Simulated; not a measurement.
Consider the following.

```
CELL_PARAMETERS angstrom
      0.00000     2.94506     2.94506
      2.94506     0.00000     2.94506
      2.94506     2.94506     0.00000
ATOMIC_POSITIONS crystal
  Pb 0.00000 0.00000 0.00000
  Se 0.50000 0.50000 0.50000
```

Method: r2SCAN with spin-orbit coupling, rigid bands (plane waves, PAW). Condition of this run: hydrostatic pressure 10 GPa (the target of the relaxation). Geometry: cell and atoms relaxed with r2SCAN, then loaded as said.

### Question
Predict the hole conductivity mass (n e² τ/σ) at 300 K, by direction if it differs.

### Answer
0.30 mₑ.

### Question
What conductivity effective mass do dilute electrons have at 300 K?

### Answer
0.29 mₑ.

### Question
And the band gap?

### Answer
0.44 eV at this level. Pressure first closes the gap of rocksalt PbSe at L and then reopens it with the band order inverted, so this isn't the ambient gap made wider.

Rigid bands, one relaxation time for all states, no polarons. The rocksalt structure was kept, though PbSe leaves it for an orthorhombic phase below this pressure, so gap and masses are those of a hypothetical compressed crystal.
